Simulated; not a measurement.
# AlH3 adsorbed on different surfaces

These are PBE-D3(BJ) (plane waves to 420 eV, PAW) values and carry that method's errors. Energies are static, against the free molecule and the relaxed surface, one molecule a surface cell, each from one prepared geometry; negative means bound. Cells are small and meshes coarse, so shifts of a tenth of an eV are possible. Spin was allowed only where an open shell was expected (on metallic slabs mostly not); no spin-orbit coupling or Hubbard U.

```
surface                                            adsorption energy (eV)  of which D3 dispersion (eV)
-------------------------------------------------  ----------------------  ---------------------------
beta-cristobalite SiO2(111) with single silanols                    -1.36                        -0.24
C(111):H                                                            -0.36                        -0.28
beta-cristobalite SiO2(100) with geminal silanols                   -1.49                        -0.29
Si(111):H with two OH                                               -1.13                        -0.31
alpha-Al2O3(0001), fully hydroxylated                               -1.26                        -0.37
C(100)-2x1:H                                                        -0.39                        -0.27
```

If the molecule can leave only by desorbing intact (no reaction with surface OH groups), by what factor does the residence time at 473 K on the strongest binder exceed that on the weakest, for equal prefactors?

Residence times go as exp(-E_ads / kT) with kT = 0.0408 eV, so the ratio is exp((1.49 - 0.36) / 0.0408) = about 10^12.0, for beta-cristobalite SiO2(100) with geminal silanols over C(111):H.

Here AlH3 is the monomer. The cristobalite slab is an idealised model of a hydroxylated silica surface, not a relaxed bulk phase.
